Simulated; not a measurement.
Subject: the energy of one form of BN over another. The value is E(A) − E(B), in meV per atom.

A: BN (rock salt, Fm-3m), 2 atoms in the cell; this is a structure built by hand that this text hasn't matched to a measured one, k-point mesh 18×18×18 on the run's own vectors.
```
CELL_PARAMETERS angstrom
      0.00000     1.75171     1.75171
      1.75171     0.00000     1.75171
      1.75171     1.75171     0.00000
ATOMIC_POSITIONS crystal
  B  0.00000 0.00000 0.00000
  N  0.50000 0.50000 0.50000
```

B: BN (wurtzite, P6₃mc), 4 atoms in the cell, k-point mesh 18×18×8 on the run's own vectors.
```xyz
4
Lattice="2.5546 0.0000 0.0000 -1.2773 2.2123 0.0000 0.0000 0.0000 4.2245" Properties=species:S:1:pos:R:3 pbc="T T T"
B      1.2773     0.7374     4.2237
B      0.0000     1.4749     2.1114
N      1.2773     0.7374     2.6412
N      0.0000     1.4749     0.5289
```

Plane-wave PAW calculations with the program, its default PAW set, cutoff 420 eV. The structures are at rest with PBE; other levels are single points on them. HSE06 runs on coarser k-point meshes, mended by the PBE difference between the two meshes. Neutral cells; Fermi-Dirac smearing of at most 0.05 eV in the solids, energies taken to zero width. The lattices are those relaxed with PBE, so at other levels the solids can be strained, which adds to the spread. A dispersion term (D3(BJ), or D4 for r2SCAN) was computed beside these levels and is taken off wherever the name lacks it. No zero-point or thermal terms. No phonons were computed, so the higher form may be unstable once its symmetry is let go.

Problem. Predict the value from HSE06.

Solution. 1854 meV/atom for A less B, so BN (wurtzite, P6₃mc) (B) lies lower.

Problem. How does the value move with the functional?

Solution. 
```csv
Level,value (meV/atom),less HSE06
PBE,1735,-119
```

The levels span 119 meV/atom, from PBE (1735) to HSE06 (1854).
